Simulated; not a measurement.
Base system: PbI2 in the CdI2 type structure (space group P-3m1, No. 164; a = 4.560 Å, c = 7.054 Å).

Now apply this change: cell and atoms relaxed at a pressure of 0.9 GPa.

Levels (PAW): r2SCAN+rVV10 (500 eV, no spin-orbit coupling); HSE06 (420 eV, no SOC).

The geometry is relaxed with r2SCAN+rVV10.

```
Quantity                 Value
---------------------  -------
r2SCAN+rVV10 band gap  2.48 eV
```

Q: What does HSE06 give at this geometry for the band gap?

A: The band gap rises by 0.33 eV (2.48 eV → 2.81 eV).

Single points use the geometry relaxed with r2SCAN+rVV10. Their cutoffs differ, which shifts pressures a little. HSE06 was sampled on its mesh, a few special points and the semilocal edge points, so its gap is an upper bound. With I and Pb present, leaving out spin-orbit coupling can change the band edges. Load acts through the strain it causes; cell and atoms are relaxed under it. Whether these cells are dynamically stable was not tested.
